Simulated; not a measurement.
## MnSi under a change: uniaxial strain ε_zz = +0.24 %

The parent structure is MnSi (space group P2_13, No. 198; a = 4.557 Å; ferromagnetic). Axes: x, y, z lie along the cube axes.

The change: uniaxial strain ε_zz = +0.24 %, all other strain components held at zero; the atoms relax in the strained cell.

Computed with plane-wave PAW DFT at the r2SCAN level (unnamed code 500 eV), no spin-orbit coupling. Settings: 10×10×10 k-points, 0.05 eV Fermi–Dirac smearing.

```tsv
quantity	base	changed	shift
volume per atom	11.83 Å³	11.85 Å³	+0.028 Å³
space group	P2_13 (No. 198)	P2_12_12_1 (No. 19)	–
shortest interatomic distance	2.319 Å	2.321 Å	+0.002 Å
pressure (mean of the normal stresses, compression positive)	0.0 GPa	-0.4 GPa	-0.4 GPa
band gap	zero	zero	–
magnetic state	ferromagnetic	ferromagnetic	–
largest site moment	2.19 μB	2.19 μB	0.00 μB
stress (xx, yy, zz, yz, xz, xy; compression positive) (rough)	–	(-0.2, -0.2, -0.8, 0.0, 0.0, 0.0) GPa	–
```

Final structure:

```xyz
8
Lattice="4.5566 0.0000 0.0000 0.0000 4.5566 0.0000 0.0000 0.0000 4.5675" Properties=species:S:1:pos:R:3 pbc="T T T"
Mn     0.6328     0.6346     0.6349
Mn     2.9110     1.6436     3.9326
Mn     3.9238     2.9129     1.6489
Mn     1.6455     3.9219     2.9186
Si     3.8519     3.8508     3.8607
Si     1.5736     2.9840     0.7068
Si     0.7047     1.5725     2.9905
Si     2.9829     0.7058     1.5770
```

Other magnetic orders, which the real material may have, were not ruled out. Without a gap, meshes like the base's 10×10×10 leave anisotropic stresses uncertain by several tenths of a GPa, and small strain energies with them. Whether these cells are dynamically stable was not tested.
